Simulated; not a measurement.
Consider a (001) superlattice of 4 unit cells of BaTiO3 and 4 of SrVO3 (both in the cubic perovskite type), in-plane lattice that of BaTiO3; the last plane of SrVO3 is replaced by that of BaTiO3, so both interfaces are alike; the cell holds Ba4O24Ti5Sr4V3 (BaTiO3 held in this type, which need not be the stable form; untilted and non-polar, as the cell's symmetry holds it, where a distortion can lie lower).

Level of theory: PBE (plane waves to 420 eV, PAW). No spin–orbit coupling; the runs are not spin-polarised. Its k-point mesh 9×9×1, Fermi–Dirac width 0.05 eV.

**Question.** Predict its period.

**Answer.** The period comes out as 31.22 Å and the in-plane lattice vector comes out as 4.019 Å. The strain of bulk SrVO3 held on this lattice, in plane and along the normal is +4.17 %, then -2.70 % and the band offsets is not given, since the middle of a layer isn't like its bulk (the averaged potential bends, or planes rumple or pair).
